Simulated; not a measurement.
Symmetric slabs, relaxed from ideal cuts in 1x1 cells, of elemental solids: surface energy (J/m²) by functional, in the program (plane waves, PAW). All structures are PBE's; the other columns are single points with references at the same level. No spin-orbit coupling, Hubbard U or dispersion.

```tsv
system	PBE	LDA	PBEsol	RPBE	r2SCAN
fcc Al (311), ideal cut with outer spacing 1.22 Å	0.96	1.15	1.13	0.86	1.12
bcc W (311), ideal cut with outer spacing 0.48 Å	3.69	4.10	4.03	3.50	4.00
bcc Li (110), ideal cut with outer spacing 2.43 Å	0.49	0.52	0.52	0.46	0.51
hcp Ti (10-11), ideal cut with outer spacing 0.37 Å	1.92	2.14	(withheld)	1.79	2.11
fcc Cu (322), ideal cut with outer spacing 0.44 Å	1.45	1.93	1.78	1.23	1.70
bcc V (100), ideal cut with outer spacing 1.50 Å	2.41	2.77	2.66	(withheld)	2.58
hcp Ru (21-32), ideal cut with outer spacing 0.27 Å	3.26	3.91	3.72	2.99	3.50
hcp Ru (10-12), ideal cut with outer spacing 0.53 Å	3.16	(withheld)	3.61	2.90	3.40
bcc Mo (111), ideal cut with outer spacing 0.91 Å	2.98	3.38	3.29	2.79	3.18
hcp Ru (11-21), ideal cut with outer spacing 0.65 Å	3.32	(withheld)	3.80	3.05	3.57
fcc Cu (210), ideal cut with outer spacing 0.81 Å	1.63	2.15	1.99	1.40	(withheld)
hcp Ru (21-32), ideal cut with outer spacing 0.55 Å	3.25	3.89	(withheld)	2.98	3.49
```

### Question
Fill in the missing entries.

### Answer

- hcp Ti (10-11), ideal cut with outer spacing 0.37 Å, PBEsol: 2.08
- bcc V (100), ideal cut with outer spacing 1.50 Å, RPBE: 2.22
- hcp Ru (10-12), ideal cut with outer spacing 0.53 Å, LDA: 3.79
- hcp Ru (11-21), ideal cut with outer spacing 0.65 Å, LDA: 3.99
- fcc Cu (210), ideal cut with outer spacing 0.81 Å, r2SCAN: 1.90
- hcp Ru (21-32), ideal cut with outer spacing 0.55 Å, PBEsol: 3.71

The rows are a random draw from the class, without slabs that broke up. Ru (21-32) stands with two different cuts. Mean shift from PBE over these rows: LDA 0.43 J/m² (from 0.04 to 0.67, 12 rows); PBEsol 0.32 J/m² (from 0.03 to 0.48, 12 rows); RPBE -0.19 J/m² (from -0.27 to -0.03, 12 rows); r2SCAN 0.21 J/m² (from 0.02 to 0.32, 12 rows).

The program is a first-principles code.
